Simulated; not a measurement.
# Ti on the 1x1 (111) surface of fcc Al, one in a 2x2 cell, started at the site 'hollow Al-Al-Al over Al at depth 2.3 Å'

Computed with PBE (plane waves to 420 eV, PAW).

Set-up: 17 atoms, 7.0 Å thick at the start under the adsorbate (thin: gaps and levels are the slab's own); mesh 6x6x1; 0.1 eV smearing; dipole correction on; 8 atoms held, the rest relaxed; start symmetry kept, larger cells not searched; spin-polarised, no spin-orbit, no U, no dispersion correction. At the end it is bonded to 3 Al. In PBE this state lies 0.06 eV over the lowest of the starts that converged ('top Al', where the adsorbate rearranged the host).

```
Property                                                                                                                                                                        Value
----------------------------------------------------------------------------------------------  -------------------------------------------------------------------------------------
energy of the end state, in which the adsorbate rearranged the host, against an atom of hcp Ti                                                                                1.95 eV
work function of the top face                                                                                                                                                 2.99 eV
change of the work function                                                                                                                                                  -1.04 eV
change of the step from the bottom to the top vacuum level, against the clean slab                                                                                           -1.02 eV
energy released by relaxation                                                                                                                                                 0.55 eV
height of the binding atom over the highest host atom, an Al lifted out of its layer                                                                                          0.897 Å
magnetic moment of the cell                                                                                                                                                   1.47 μB
largest move of a host atom                                                                                                                                                    1.03 Å
caution                                                                                         the host itself rearranges in this cell, so the energy holds part of a reconstruction
cost                                                                                                                                                           roughly 4 core-minutes
```

A negative adsorption energy means that the adsorbate is more stable on the surface than in its reference.
